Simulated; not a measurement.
Start from SnO2 in the rutile structure (space group P4_2/mnm, No. 136; a = 4.759 Å, c = 3.200 Å).

The other end (x = 1) is PbO2 in the rutile structure (space group P4_2/mnm, No. 136): 14.11 Å³/atom, gap zero.

The values are results of r2SCAN, no spin-orbit coupling, earlier PAW set, not measurements.

Pb replaces a fraction x of Sn; each row is one arrangement (x, atoms in the cell, starting space group or random), fully relaxed.

One change was made to it. Results:

```csv
quantity,base,after
band gap,1.79 eV,zero
deviation of the volume from the linear (Vegard-type) interpolation,–,-0.4 %
mean first-shell distances,–,"Sn–O 2.077 Å, Pb–O 2.170 Å"
```

Problem. Which change produced these results?
(A) x(Pb) = 0.25, 12 atoms, Immm
(B) x(Pb) = 0.5, 12 atoms, P2_1/c
(C) x(Pb) = 0.75, 12 atoms, C2/m
(D) x(Pb) = 0.5, 12 atoms, I4_1md

Solution. C, x(Pb) = 0.75, 12 atoms, C2/m. For comparison, the band gap in the other runs: x(Pb) = 0.5, 12 atoms, P2_1/c gives 0.21 eV; x(Pb) = 0.5, 12 atoms, I4_1md gives 0.19 eV; x(Pb) = 0.25, 12 atoms, Immm gives 0.88 eV.

Each cell is one ordered arrangement of few atoms, which overstates ordering effects compared with a random alloy. With Pb present, leaving out spin-orbit coupling can change the band edges. Stability against distortions was not tested. All final runs are without spin polarisation. Gaps under 0.05 eV, about the width of the smearing, are given as zero. The zero or small gap of SnPb3O8, PbO2 and SnPbO4 can change with the level of theory.
